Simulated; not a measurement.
An input (PBE, scalar-relativistic without spin-orbit coupling):

Input:
```yaml
crystal:
  lattice:
    - [3.5061616719, 0, 0.0301529904]
    - [-1.7530808359, 3.0364250777, -0.0150764952]
    - [0.0471453693, 0, 5.4820196835]
  atoms:
    - { symbol: Lu, position: [0.6666666667, 0.3333333333, 0.75] }
    - { symbol: Lu, position: [0.3333333333, 0.6666666667, 0.25] }
basis: { ecutwfc: 420, ecutrho_ratio: 4, xc_grid: 2, fft_grid_basis: typed }
kpoints: { mp_grid: { grid: [19, 19, 11] } }
hamiltonian:
  xc: pbe
  dispersion: none
  pseudopotentials: { kind: paw }
scf: { occupations: { method: fermi_dirac, width: 0.1 }, convergence: { dr2_threshold: 0.0000000002 } }
relax: { f_tol: 0.005, max_steps: 50 }
output: { forces: true, stress: true }
checkpoint: { write: state.ck, write_every: 1000 }
```

**Question.** Which symmetry and how many k-points will the program report, and about how many plane waves at Γ?

**Answer.** Space group C2/c (ITA 15) with 4 operations, k-points 1050 of 3971, and 1117 plane waves at Γ.

The cells carry an imposed strain or load. No phonon test of stability was made. The cell was made from Lu in the hcp (Mg type) structure (space group P6_3/mmc, No. 194) by this change: tensor shear ε_xz = +0.86 %.
